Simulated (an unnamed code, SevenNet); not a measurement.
For SrTiO3 (I4/mcm, No. 140, 10 atoms in the cell; start mp-4651), the machine-learned potential SevenNet-l3i5 (trained on PBE and PBE+U data) gives:

| Item | Result |
|---|---|
| lattice constant a | 5.566 Å |
| c axis length | 7.907 Å |

Question: What does r²SCAN in the unnamed code (PAW) give for the same quantities?

Answer: 
- lattice constant a: 5.519 Å (falls by 0.8 %)
- lattice parameter c: 7.829 Å (falls by 1.0 %)

Changes are worked out from the printed values.

Unless a cell is named, each level is at its own relaxed cell (SevenNet-l3i5 12.25, r²SCAN 11.92 Å³/atom).

Caveats: the relaxation could not lower the start's symmetry, so the cell can be a saddle point above a distorted one (SevenNet-l3i5). The unnamed code's density-functional and Hartree–Fock values are scalar-relativistic unless marked +SOC, with PAW data made under PBE.

A start named mp-… is a Materials Project structure, which need not be a measured phase.

The unnamed code is a quantum-chemistry and plane-wave program.
